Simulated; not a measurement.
Results of HSE06 (plane waves, PAW) for cubic perovskite TlCdF₃.

Run with plane-wave cutoff 460 eV, 6×6×6 k mesh, Fermi–Dirac smearing 0.01 eV, scalar-relativistic PAW data made under PBE.

The cell is scaled about its equilibrium volume:

```json
[
 {"V (Å³/atom)": "16.717", "P (GPa)": "3.63", "direct gap at Γ (eV)": "9.147", "smallest gap on the k mesh (eV)": "5.409"},
 {"V (Å³/atom)": "17.157", "P (GPa)": "1.70", "direct gap at Γ (eV)": "8.854", "smallest gap on the k mesh (eV)": "5.433"},
 {"V (Å³/atom)": "17.725", "P (GPa)": "-0.41", "direct gap at Γ (eV)": "8.499", "smallest gap on the k mesh (eV)": "5.458"},
 {"V (Å³/atom)": "18.036", "P (GPa)": "-1.41", "direct gap at Γ (eV)": "8.314", "smallest gap on the k mesh (eV)": "5.469"},
 {"V (Å³/atom)": "18.476", "P (GPa)": "-2.65", "direct gap at Γ (eV)": "8.063", "smallest gap on the k mesh (eV)": "5.482"}
]
```

The fundamental gap (5.45 eV at the equilibrium volume, on the SCF mesh) lies elsewhere than Γ–Γ.

Note: the relaxation could not lower the start's symmetry, so the cell can be a saddle point above a distorted one.

Spin–orbit coupling is not included; with these elements it can move the gap by several tenths of an eV or more.

The program is a first-principles code.
